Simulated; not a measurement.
# B2CO (model structure, P-4m2, No. 115, 4 atoms in the cell): band gap by level of theory

No measured value is used here.

LDA and r²SCAN are each at their own relaxed cell (LDA 6.23, r²SCAN 6.42 Å³/atom); HSE06 and G0W0@PBEsol are at the PBEsol cell.

Task: Put these levels in order of the band gap that they give for B2CO (model structure, P-4m2, No. 115, 4 atoms in the cell), smallest first: G0W0@PBEsol, HSE06, LDA, r²SCAN.

Result: LDA (1.63 eV), r²SCAN (2.18 eV), HSE06 (2.94 eV), G0W0@PBEsol (3.44 eV)

Computed values are for a static lattice.  Values are at the PBEsol cell; LDA at the level's own equilibrium cell; r²SCAN at the level's own equilibrium cell. Cutoffs and k meshes differ between the levels. The program's density-functional and Hartree–Fock values are scalar-relativistic unless marked +SOC, with PAW data made under PBE.

A model structure was made by putting elements into a prototype or built by hand; it is no filed structure, need not be a known phase, and can be a saddle point held by its symmetry.
